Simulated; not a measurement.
Take BaTe in the rock salt structure (space group Fm-3m, No. 225; a = 7.0644 Å) as the base. Axes: x, y, z lie along the cube axes.

All numbers come from PBE (PAW, no spin-orbit coupling).

Before the change:

| Property | Value |
|---|---|
| Pressure | 0.00 GPa |
| Valence-band top at Γ | 0.00, 0.00, 0.00 eV |
| Smallest direct gap | 2.01 eV |

Modification: a pure shear with ε_xy = ε_yx = 0.0143, atoms relaxed at fixed cell.

### Question
Predict the new pressure.

### Answer
The pressure (mean of the normal stresses, compression positive) is still 0.00 GPa.

### Question
Estimate the effect on the valence-band top at Γ.

### Answer
The valence-band top at Γ (three highest levels, from the VBM) goes from 0.00, 0.00, 0.00 eV to 0.00, -0.05, -0.09 eV.

### Question
What happens to the smallest direct gap?

### Answer
The smallest direct gap drops by 0.06 eV (2.01 eV → 1.95 eV).

Spin-orbit coupling, missing from the scalar runs, can matter with Te. The cells carry an imposed strain or load. Whether these cells are dynamically stable was not tested.
